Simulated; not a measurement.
A structure of (CdS)15/(CdSe)3 rock salt (001) superlattice on CdSe (CdS and CdSe held in this type, which need not be the stable form) off equilibrium:

```yaml
crystal:
  lattice:
    - [4.05606, 0.00000, 0.00000]
    - [0.00000, 4.05606, 0.00000]
    - [0.00000, 0.00000, 48.59720]
  atoms:
    - { symbol: Cd, position: [0.00000, 0.00000, 0.00000] }
    - { symbol: S, position: [0.50000, 0.50000, 0.00000] }
    - { symbol: Cd, position: [0.50000, 0.50000, 0.05486] }
    - { symbol: S, position: [0.00000, 0.00000, 0.05486] }
    - { symbol: Cd, position: [0.00000, 0.00000, 0.10971] }
    - { symbol: S, position: [0.50000, 0.50000, 0.10971] }
    - { symbol: Cd, position: [0.50000, 0.50000, 0.16457] }
    - { symbol: S, position: [0.00000, 0.00000, 0.16457] }
    - { symbol: Cd, position: [0.00000, 0.00000, 0.21943] }
    - { symbol: S, position: [0.50000, 0.50000, 0.21943] }
    - { symbol: Cd, position: [0.50000, 0.50000, 0.27429] }
    - { symbol: S, position: [0.00000, 0.00000, 0.27429] }
    - { symbol: Cd, position: [0.00000, 0.00000, 0.32914] }
    - { symbol: S, position: [0.50000, 0.50000, 0.32914] }
    - { symbol: Cd, position: [0.50000, 0.50000, 0.38400] }
    - { symbol: S, position: [0.00000, 0.00000, 0.38400] }
    - { symbol: Cd, position: [0.00000, 0.00000, 0.43886] }
    - { symbol: S, position: [0.50000, 0.50000, 0.43886] }
    - { symbol: Cd, position: [0.50000, 0.50000, 0.49372] }
    - { symbol: S, position: [0.00000, 0.00000, 0.49372] }
    - { symbol: Cd, position: [0.00000, 0.00000, 0.54857] }
    - { symbol: S, position: [0.50000, 0.50000, 0.54857] }
    - { symbol: Cd, position: [0.50000, 0.50000, 0.60343] }
    - { symbol: S, position: [0.00000, 0.00000, 0.60343] }
    - { symbol: Cd, position: [0.00000, 0.00000, 0.65829] }
    - { symbol: S, position: [0.50000, 0.50000, 0.65829] }
    - { symbol: Cd, position: [0.50000, 0.50000, 0.71314] }
    - { symbol: S, position: [0.00000, 0.00000, 0.71314] }
    - { symbol: Cd, position: [0.00000, 0.00000, 0.76800] }
    - { symbol: S, position: [0.50000, 0.50000, 0.76800] }
    - { symbol: Cd, position: [0.50000, 0.50000, 0.82495] }
    - { symbol: Se, position: [0.00000, 0.00000, 0.82495] }
    - { symbol: Cd, position: [0.00000, 0.00000, 0.88400] }
    - { symbol: Se, position: [0.50000, 0.50000, 0.88400] }
    - { symbol: Cd, position: [0.50000, 0.50000, 0.94305] }
    - { symbol: Se, position: [0.00000, 0.00000, 0.94305] }
```

Level of theory: PBE (plane waves to 420 eV, PAW). No spin–orbit coupling. Its k-point mesh 8×8×1, Fermi–Dirac width 0.01 eV.

What forces act on the atoms (eV/Å, in the order given), and what is the pressure?


```
atom     Fx     Fy      Fz
----  -----  -----  ------
Cd1   0.000  0.000   0.158
S2    0.000  0.000  -0.105
Cd3   0.000  0.000  -0.036
S4    0.000  0.000   0.010
Cd5   0.000  0.000  -0.013
S6    0.000  0.000   0.014
Cd7   0.000  0.000  -0.012
S8    0.000  0.000   0.011
Cd9   0.000  0.000  -0.008
S10   0.000  0.000   0.009
Cd11  0.000  0.000  -0.006
S12   0.000  0.000   0.005
Cd13  0.000  0.000  -0.003
S14   0.000  0.000   0.003
Cd15  0.000  0.000   0.000
S16   0.000  0.000   0.000
Cd17  0.000  0.000   0.003
S18   0.000  0.000  -0.003
Cd19  0.000  0.000   0.006
S20   0.000  0.000  -0.005
Cd21  0.000  0.000   0.008
S22   0.000  0.000  -0.009
Cd23  0.000  0.000   0.012
S24   0.000  0.000  -0.011
Cd25  0.000  0.000   0.013
S26   0.000  0.000  -0.014
Cd27  0.000  0.000   0.036
S28   0.000  0.000  -0.010
Cd29  0.000  0.000  -0.158
S30   0.000  0.000   0.105
Cd31  0.000  0.000  -0.147
Se32  0.000  0.000   0.116
Cd33  0.000  0.000   0.000
Se34  0.000  0.000   0.000
Cd35  0.000  0.000   0.147
Se36  0.000  0.000  -0.116
```

Pressure: -2.37 GPa.
